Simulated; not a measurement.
**KNbO$_{3}$ (space group P4mm, No. 99)**

```cif
data_KNbO3
_chemical_formula_sum 'Nb1 K1 O3'
_space_group_name_H-M_alt 'P 1'
_space_group_IT_number 1
_cell_length_a 3.97534
_cell_length_b 3.97534
_cell_length_c 4.10753
_cell_angle_alpha 90.000
_cell_angle_beta 90.000
_cell_angle_gamma 90.000
loop_
_space_group_symop_operation_xyz
  'x, y, z'
loop_
_atom_site_label
_atom_site_type_symbol
_atom_site_fract_x
_atom_site_fract_y
_atom_site_fract_z
_atom_site_occupancy
Nb1 Nb 0.50000 0.50000 0.45237 1
K1 K 0.00000 0.00000 0.93526 1
O1 O 0.50000 0.50000 0.90159 1
O2 O 0.50000 0.00000 0.40839 1
O3 O 0.00000 0.50000 0.40839 1
```

Level of theory: r2SCAN (PAW, spin-orbit coupling left out). Γ-centred 8×8×8 mesh, Fermi–Dirac width 0.05 eV.

| Property | Result |
|---|---|
| Volume per atom | 12.98 Å³ |
| Density | 4.60 g/cm³ |
| Band gap | 2.00 eV, indirect, A → Γ |
| Lowest conduction-band minima above the VBM | Γ 2.00 eV |
| Total energy | -1563.587 eV/atom (σ→0; compares only within this code and set-up) |

Stability against distortions was not tested. This is not the structure that KNbO3 has at room temperature and ambient pressure.
